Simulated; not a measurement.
**What V → Ti does to V**

The parent structure is V in the bcc (W type) structure (space group Im-3m, No. 229; a = 2.9974 Å).

Now apply this change: every V is replaced by Ti; the structure is relaxed again.

The values are results of PBE/PAW, no spin-orbit coupling, earlier PAW set, not measurements. k-mesh 20×20×20 (Γ-centred); smearing 0.05 eV (Fermi–Dirac), for the changed cell.

- Volume per atom: 17.25 Å³ (base 13.46 Å³)
- Density: 4.61 g/cm³ (base 6.28 g/cm³)
- Lattice parameter a: 3.256 Å (base 2.997 Å)
- Space group: Im-3m (No. 229) (base Im-3m (No. 229))
- Shortest interatomic distance: 2.820 Å (base 2.596 Å)
- Band gap: zero (base zero)

Final structure:

```
CELL_PARAMETERS angstrom
     -1.62785     1.62785     1.62785
      1.62785    -1.62785     1.62785
      1.62785     1.62785    -1.62785
ATOMIC_POSITIONS crystal
  Ti 0.00000 0.00000 0.00000
```

Cost of the whole job for the changed cell (relaxation, final SCF and bands): roughly 40 core-seconds.

No phonon test of stability was made. Starting moments died away, wholly or in part, for the base; another magnetic solution may exist. All final runs are without spin polarisation. This is not the structure that Ti has at room temperature and ambient pressure.
